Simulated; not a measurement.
## Fault energy of cubic BN on sliding a {111} shuffle plane along <110>

Cell of 6 layers at fixed height, atoms free along the normal alone. Materials are held in the type named, stable or not.

All values below come from PBE (plane waves to 420 eV, PAW). Spin–orbit coupling is left out; PBE gaps are too small against experiment.

```
slide (a/2<110>)  γ (mJ/m²)
----------------  ---------
0.1                     568
0.2                    2191
0.3                    4460
0.4                    6454
```
